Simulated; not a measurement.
The starting structures come from a database of crystals and need not be the phases stable at ambient conditions.

 Where the default PAW files enter, the runs use the earlier of the program's two default sets.

Data:

```
CELL_PARAMETERS angstrom
      3.30779     0.00000     0.00000
     -1.65390     2.86463     0.00000
      0.00000     0.00000     4.98288
ATOMIC_POSITIONS crystal
  Mg 0.33333 0.66667 0.00216
  Mg 0.66667 0.33333 0.50216
  O  0.33333 0.66667 0.40244
  O  0.66667 0.33333 0.90244
```

Space group of this cell: P6_3mc, wurtzite. The cell is taken as given.

Computed with r2SCAN (plane waves, PAW).

The current runs along the normal of the first two printed vectors; no spin-orbit coupling. Scaled by the factor s: all lengths (ions clamped). Meshes 12×12×6 and 12×12 across the current in all rows.

```csv
s,mean pressure (GPa),slowest mid-gap decay constant κ (1/Å)
0.98,8.3,?
1.00,-0.3,0.316
1.02,-6.9,0.300
```

Problem. Take the slope of the slowest mid-gap decay constant κ against ln s from the two given rows, extrapolate to s = 0.98, and say what the run there gives.

Solution. Slope = (0.300 − 0.316) / ln 1.02 = -0.808 1/Å. The line gives 0.316 + (-0.808) × ln 0.98 = 0.332 1/Å. The run gives 0.333 1/Å, which agrees with the line within the rounding of the tabulated values.
